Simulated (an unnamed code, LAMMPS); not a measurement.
# Crystalline Si, 1728 atoms, one frame of classical dynamics at 100 K, cell scaled from the potential's lattice parameter to the PBE one and held

Cell 32.82 × 32.82 × 32.82 Å, Si1728, 1728 atoms. Prepared with LAMMPS with modified Tersoff potential of Kumagai et al. (Si.tersoff.mod): 30 ps at 100 K at fixed volume, last frame. 

Level of theory: PBE, support functions at accuracy medium on the grid of 420 eV (PAW; the unnamed code).

Basis: localised support functions (accuracy medium) on a full density matrix. k-points: zone centre alone; occupations: Fermi-Dirac, 0.010 eV; spin polarisation not allowed. Spin-orbit coupling is left out.

```yaml
energy of this one frame (with the electrons' smearing term) over the static perfect crystal, per atom: 9 meV/atom
Kohn-Sham gap of the cell on its k-mesh: 0.58 eV
coordination (neighbours within 2.811 Å): 100.0 % 4-fold
Si-Si bonds, mean ± spread: 2.369 ± 0.026 Å
bond angles, mean ± spread: 109.5° ± 1.5°
pressure (static part): 0.07 GPa
cost_of_the_final_run: very roughly 3.0 core-hours, 13 SCF iterations, 34 GiB
```
